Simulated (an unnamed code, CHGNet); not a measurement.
## AlB2-type MgB2, lattice constant a

Reference value: 3.083 Å (measured, 300 K, not corrected to a static lattice; as tabulated in Loa et al. (2002), arXiv:cond-mat/0206051).

```
level (code)            value (Å)  difference (%)
----------------------  ---------  --------------
CHGNet-r²SCAN (CHGNet)      3.062           -0.68
LDA (unnamed code)                3.036           -1.52
PBE (unnamed code)                3.075           -0.26
PBEsol (unnamed code)             3.064           -0.62
PBE-D3(BJ) (unnamed code)         3.048           -1.14
r²SCAN (unnamed code)             3.069           -0.45
HSE06 (unnamed code)              3.073           -0.32
```

The reference is not for a static lattice or low temperature, so close values are not ranked against it.

The measured value isn't corrected to a static lattice, so vibrations enter the comparison. A static lattice is as a rule a little smaller than the measured one.  Cutoffs and k meshes differ between the levels. The unnamed code's density-functional and Hartree–Fock values are scalar-relativistic unless marked +SOC, with PAW data made under PBE.

Machine-learned potentials (CHGNet-r²SCAN) are trained on DFT data, which may include these solids.

Differences are worked out from the printed values.

The unnamed code is an electronic-structure program.
